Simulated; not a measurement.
Pressure series in ZrGe

Consider ZrGe (space group Pnma, No. 62; a = 7.1087 Å, b = 3.9407 Å, c = 5.4255 Å; a cell from a computed database, its experimental status unchecked).

Cell and atoms are relaxed at each pressure.

The values are results of an electronic-structure code, PBE, PAW, cutoff 420 eV, no SOC, earlier PAW set, not measurements.

```csv
P (GPa),V (Å³/atom)
3.00,18.565
7.00,18.061
14.99,17.232
30.00,16.067
50.00,14.954
75.00,13.942
```

Fit a third-order Birch–Murnaghan equation of state.

Least squares on P(V) = (3B₀/2)[(V₀/V)^(7/3) − (V₀/V)^(5/3)]·[1 + (3/4)(B₀′ − 4)((V₀/V)^(2/3) − 1)] gives V₀ = 18.99 Å³/atom, B₀ = 126 GPa and B₀′ = 4.2.

Load acts through the strain it causes; cell and atoms are relaxed under it. Stability against distortions was not tested. Competing high-pressure phases were not computed. All final runs are without spin polarisation.
